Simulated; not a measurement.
The parent structure is Bi (space group R-3m, No. 166; a = 4.533 Å, c = 11.653 Å (hexagonal axes); relaxed with 0.1 eV smearing). Axes: x lies along a and z along c of the hexagonal cell.

(Cell as relaxed with PBE-D3(BJ).)

Levels (PAW, earlier PAW set): PBE-D3(BJ) (420 eV, no SOC); r2SCAN+rVV10 (500 eV, no spin-orbit coupling).

Each level relaxes its own structure.

| base | PBE-D3(BJ) | r2SCAN+rVV10 |
|---|---|---|
| volume per atom | 34.56 Å³ | 35.53 Å³ |
| lattice parameter a | 4.533 Å | 4.520 Å |
| band gap | zero | zero |

Modification: uniaxial strain ε_yy = +0.83 %, all other strain components held at zero; the atoms relax in the strained cell.

| quantity | PBE-D3(BJ) | r2SCAN+rVV10 |
|---|---|---|
| shortest interatomic distance | 3.097 Å | … |
| stress (xx, yy, zz, yz, xz, xy; compression positive) | (-0.2, -0.6, -0.2, -0.1, 0.0, 0.0) GPa | … |
| energy relative to the base (free energy F) | +0.5 meV/atom | … |
| band gap | zero | … |

Task: Given the PBE-D3(BJ) results, estimate those of r2SCAN+rVV10.

Result: 
- shortest interatomic distance, r2SCAN+rVV10: 3.073 Å
- stress (xx, yy, zz, yz, xz, xy; compression positive), r2SCAN+rVV10: (-0.2, -0.6, -0.2, -0.1, 0.0, 0.0) GPa
- energy relative to the base (free energy F), r2SCAN+rVV10: +0.6 meV/atom
- band gap, r2SCAN+rVV10: zero

PBE-D3(BJ)'s shortest interatomic distance lies 0.0245 Å above r2SCAN+rVV10's (0.8 %); the two agree on the stress and band gap. Neither level is exact; r2SCAN+rVV10 is the comparison here, not a measurement.

Spin-orbit coupling, missing from the scalar runs, can matter with Bi. Whether these cells are dynamically stable was not tested.
